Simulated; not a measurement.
Terminations of the (11-21) face of hexagonal La2O3 against the chemical potential of O. Δμ(O) runs from -5.66 eV (La-rich) to 0 (O-rich), a span set by the bulk's formation energy; reservoirs: fcc La, ½ O2(g). Values are surface energies in J/m², without vibrational terms. Labels give the top and bottom planes; other terminations than these are not in the comparison.

Level of theory: PBE (plane waves to 420 eV, PAW).

```tsv
Δμ(O) (eV)	La + O / La + O (stoichiometric)	O / O (excess 1 O)
-5.66	0.92	1.92
-4.53	0.92	1.72
-3.40	0.92	1.51
-2.26	0.92	1.31
-1.13	0.92	1.10
0.00	0.92	0.90
```
